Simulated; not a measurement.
Starting structure for N on the 1x1 (110) surface of bcc W, one in a 3x3 cell, started at the site 'hollow W-W-W'.

```
CELL_PARAMETERS angstrom
      8.27303     0.00000     0.00000
     -2.75768     7.79988     0.00000
      0.00000     0.00000    26.00000
ATOMIC_POSITIONS crystal
  W  0.16667 0.16667 0.37289
  W  0.16667 0.50000 0.37289
  W  0.16667 0.83333 0.37289
  W  0.50000 0.16667 0.37289
  W  0.50000 0.50000 0.37289
  W  0.50000 0.83333 0.37289
  W  0.83333 0.16667 0.37289
  W  0.83333 0.50000 0.37289
  W  0.83333 0.83333 0.37289
  W  0.00000 0.00000 0.45653
  W  0.00000 0.33333 0.45653
  W  0.00000 0.66667 0.45653
  W  0.33333 0.00000 0.45653
  W  0.33333 0.33333 0.45653
  W  0.33333 0.66667 0.45653
  W  0.66667 0.00000 0.45653
  W  0.66667 0.33333 0.45653
  W  0.66667 0.66667 0.45653
  W  0.16667 0.16667 0.54347
  W  0.16667 0.50000 0.54347
  W  0.16667 0.83333 0.54347
  W  0.50000 0.16667 0.54347
  W  0.50000 0.50000 0.54347
  W  0.50000 0.83333 0.54347
  W  0.83333 0.16667 0.54347
  W  0.83333 0.50000 0.54347
  W  0.83333 0.83333 0.54347
  W  0.00000 0.00000 0.62711
  W  0.00000 0.33333 0.62711
  W  0.00000 0.66667 0.62711
  W  0.33333 0.00000 0.62711
  W  0.33333 0.33333 0.62711
  W  0.33333 0.66667 0.62711
  W  0.66667 0.00000 0.62711
  W  0.66667 0.33333 0.62711
  W  0.66667 0.66667 0.62711
  N  0.12500 0.20833 0.69250
```

Method: PBE (plane waves to 420 eV, PAW).

Model: 37-atom slab, 6.6 Å thick at the start under the adsorbate (thin: gaps and levels are the slab's own), 4x4x1 mesh, Fermi-Dirac 0.1 eV, dipole correction, 18 atoms held, the rest relaxed; symmetry of the start imposed; no spin, no spin-orbit, no U, no dispersion correction. Held atoms (counted from 1): 1, 2, 3, 4, 5, 6, 7, 8, 9, 10, 11, 12, 13, 14, 15, 16, 17, 18.

Question: Which atoms move most when this structure relaxes, how far, and what energy is gained?

Answer: the energy falls by 2.09 eV. At the end it is bonded to 3 W. In PBE it is, or lies within 0.03 eV of, the lowest of the starts that converged. Moves over a fifth of the largest (Å, atoms counted from 1):

```json
[
 {"atom": "N37", "Δx": "0.09", "Δy": "-0.06", "Δz": "-0.54"}
]
```

Path of the relaxation:

```csv
step,E − E_final (eV),largest force component (eV/Å)
1,2.089,5.356
2,0.742,3.943
3,0.124,1.165
4,0.027,0.305
5,0.004,0.206
6,0.000,0.035
7,0.000,0.018
```
